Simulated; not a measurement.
The reference is PtS$_{2}$ in the CdI2 type structure (space group P-3m1, No. 164; a = 3.5593 Å, c = 4.3847 Å; layered).

Level of theory: PBEsol-D3(BJ), no spin-orbit coupling.

For the base:

The band gap comes out as zero.

Modification: a free-standing slab of 1 layer (3 atoms, 3 a layer) is cut normal to the stacking axis, with 15 Å of vacuum and the in-plane cell relaxed.

What does the calculation give for the band gap after the change?

The band gap becomes 1.81 eV (base: zero).

How does this affect the thickness between the outermost nuclei?

The thickness between the outermost nuclei comes out as 2.46 Å.

How does this affect the excess energy per area of both faces?

The excess energy per area of both faces (slab less bulk energy over the cell's area: twice a surface energy) comes out as 0.97 J/m² (uncertain by up to 0.05 J/m²).

Slab and bulk use different k-meshes, which limits the precision of the excess energy. With Pt present, leaving out spin-orbit coupling can change the band edges. Stability against distortions was not tested. The final runs are not spin-polarised. The relaxed bulk has a c axis far shorter than the measured one: this level of theory pulls the layers too close together. The zero gap of the bulk and the large excess energy belong to this compressed stacking and shouldn't be taken as properties of real PtS2, whose bulk is a semiconductor.
